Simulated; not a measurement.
Consider Pd in the fcc (Cu type) structure (space group Fm-3m, No. 225; a = 3.9455 Å; relaxed with 0.1 eV smearing). Axes: x, y, z lie along the cube axes.

Method: PBE, spin-orbit coupling left out.

Now apply this change: uniaxial strain ε_zz = −3.00 %, all other strain components held at zero, atoms relaxed at fixed cell.

Task: Predict the stress tensor and what it implies for the stiffness.

Result: Stress of the strained cell less that of the base (GPa, compression positive):
```
    5.0     0.0     0.0
    0.0     5.0     0.0
    0.0     0.0     6.7
```

Then −Δσ_ii/ε with ε = -0.0300 gives secant stiffness values (nonlinear terms included at this strain): C33 ≈ 222 GPa, C13 ≈ 167 GPa and C23 ≈ 167 GPa.

As a check, the harmonic strain energy −½ V₀ Δσ:ε is 9.6 meV/atom; the computed energy rise is 9.3 meV/atom.

Stability against distortions was not tested. All final runs are without spin polarisation.
